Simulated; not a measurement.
Levels about the gap of amorphous zirconia (Zr24O48) (72 atoms in a cell of 971 Å³, 5.06 g/cm³; zone centre alone, so wide bands show as single levels with stretches between that a denser mesh fills), at the geometry that PBE relaxed, where it gives 0.0 GPa on a denser mesh. The participation number counts the atoms over which a state spreads; weights are charges in smoothed Voronoi cells. The levels come from a single point, so bond lengths are those of that geometry. Method of the levels: PBE, scalar-relativistic without spin-orbit coupling. Sampling: the zone centre alone; Fermi-Dirac width 0.02 eV; no spin polarisation. At PBE the levels at the filled edge of the gap are localised (band-tail or defect states).

A CHGNet melt-quench gave the starting glass, which DFT then relaxed. O atoms were pushed apart under 1.9 Å during the dynamics, to hinder bonds among them. The hot cell started wider than the set density and was brought back towards it in steps. It is the lowest in DFT energy of 2 quenches. It is a model cell: composition and starting density were chosen by hand, and all elements were melted together. No dispersion term was used. A short ab initio anneal came between quench and relaxation. Its density started from a set value of 4.92 and ended at 5.06 g/cm³. The quench (nominally 240 K/ps over its main leg) was far faster than any real one, so the model tends to hold more defects than a real film. Values belong to this one cell and scatter from quench to quench. Volume and shape were free in the relaxation.

```tsv
E - E(highest filled), eV	filling	participation number	largest on	weight O	weight Zr
-0.28	filled	24.9	O, 3 neighbours	0.94	0.06
-0.22	filled	22.5	O, 2 neighbours	0.94	0.06
-0.18	filled	16.3	O, 3 neighbours	0.94	0.06
-0.16	filled	24.8	O, 2 neighbours	0.95	0.05
-0.12	filled	33.5	O, 3 neighbours	0.95	0.05
-0.09	filled	16.1	O, 2 neighbours	0.96	0.04
0.00	filled	9.1	O, 2 neighbours	0.96	0.04
3.71	empty	23.8	Zr, 6 neighbours	0.34	0.66
3.83	empty	16.0	Zr, 6 neighbours	0.32	0.68
3.92	empty	18.0	Zr, 6 neighbours	0.34	0.66
4.00	empty	24.6	Zr, 6 neighbours	0.33	0.67
4.04	empty	14.0	Zr, 6 neighbours	0.33	0.67
4.05	empty	28.4	Zr, 6 neighbours	0.35	0.65
4.07	empty	25.3	Zr, 7 neighbours	0.33	0.67
```

Most localised among these is the filled level at +0.00 eV, on a O atom, which has 2 neighbours (Zr 1.94 Å, Zr 1.99 Å).
